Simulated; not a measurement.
TlBr: uniaxial strain ε_zz = +0.50 %

Start from TlBr in the CsCl type structure (space group Pm-3m, No. 221; a = 4.053 Å). Axes: x, y, z lie along the cube axes.

The change: the cell is stretched by 0.50 % along z with no lateral relaxation, atoms relaxed at fixed cell.

Computed with PBE, spin-orbit coupling left out. Γ-centred 8×8×8 mesh, Fermi–Dirac width 0.05 eV.

```tsv
quantity	base	changed	shift
volume per atom	33.29 Å³	33.46 Å³	+0.17 Å³
energy relative to the base (free energy F)	0 meV/atom	+0.1 meV/atom	+0.1 meV/atom
pressure (mean of the normal stresses, compression positive)	-0.01 GPa	-0.10 GPa	-0.097 GPa
band gap	1.99 eV	1.99 eV	-0.007 eV
gap character	–	indirect, Z → X	–
smallest direct gap	1.99 eV	2.00 eV	+0.01 eV
electron mass	0.18 mₑ along k, 0.24 mₑ across (at X)	0.18 mₑ along k, 0.24 mₑ across (at X)	–
hole mass	0.31 mₑ along k, 0.52 mₑ across (at X)	0.32 mₑ along k, 0.52 mₑ across (at X)	–
valley order (the lowest conduction-band minima on the path, energy above the VBM, named in the base's zone)	X along ⟨100⟩ 1.99 eV; R along ⟨111⟩ 2.35 eV	X along [010] 1.99 eV; X along [001] 2.02 eV; R along [111] 2.35 eV	–
stress (xx, yy, zz, yz, xz, xy; compression positive)	–	(-0.06, -0.06, -0.18, 0.00, 0.00, 0.00) GPa	–
```

Final structure:

```
CELL_PARAMETERS angstrom
      4.05322     0.00000     0.00000
      0.00000     4.05322     0.00000
      0.00000     0.00000     4.07348
ATOMIC_POSITIONS crystal
  Tl 0.00000 0.00000 0.00000
  Br 0.50000 0.50000 0.50000
```

With Tl present, leaving out spin-orbit coupling can change the band edges. Effective masses come from finite differences of ±0.01 Å⁻¹. Along k means along the line from Γ to the band edge. No phonon test of stability was made. k-point labels follow each cell's own Brillouin zone.
